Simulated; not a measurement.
# Step by step: formation energy of SnO (zinc blende, F-43m) from the elements

Subject: the formation energy of SnO (zinc blende, F-43m) from the elements. Reaction: Sn (white tin) + 1/2 O2 (gas) → SnO (zinc blende). A negative value means that the right-hand side lies lower. The value is per atom of the solid.

SnO (zinc blende, F-43m), 2 atoms in the cell; this is a structure built by hand that this text hasn't matched to a measured one; metallic (partly filled levels) with PBE. Conventional cell: a = 5.476 Å, b = 5.476 Å, c = 5.476 Å, α = 90.00°, β = 90.00°, γ = 90.00°.

Method: PAW, neutral cells at 0 K with nuclei at rest, on structures from PBE. The program runs with its default PAW set. Other levels take these structures. The lattices are those relaxed with PBE, so at other levels the solids can be strained, which adds to the spread. A dispersion term (D3(BJ), or D4 for r2SCAN) was computed beside these levels and is taken off wherever the name lacks it. The runs are scalar-relativistic, without spin-orbit coupling.

Total energies of the cells in eV, at zero smearing width. They compare only within one column; the weights balance every element.

| cell | atoms | weight | PBE | r2SCAN+D4 |
|---|---|---|---|---|
| SnO (zinc blende) | 2 | +2 | -6590.78352 | -6606.25083 |
| Sn (white tin) | 2 | −1 | -12048.34329 | -12077.28867 |
| O2 (gas) | 2 | −1 | -1129.93688 | -1131.96199 |

PBE: 2 × (-6590.78352) − (-12048.34329) − (-1129.93688) = -3.287 eV; dividing by 4 atoms gives -0.82 eV/atom.

r2SCAN+D4: 2 × (-6606.25083) − (-12077.28867) − (-1131.96199) = -3.251 eV; dividing by 4 atoms gives -0.81 eV/atom.

What follows from the PBE value: A formula unit of SnO has 2 atoms, so it forms with -0.8217 × 2 = -1.643 eV, or -158.5 kJ/mol at 96.485 kJ/mol per eV.
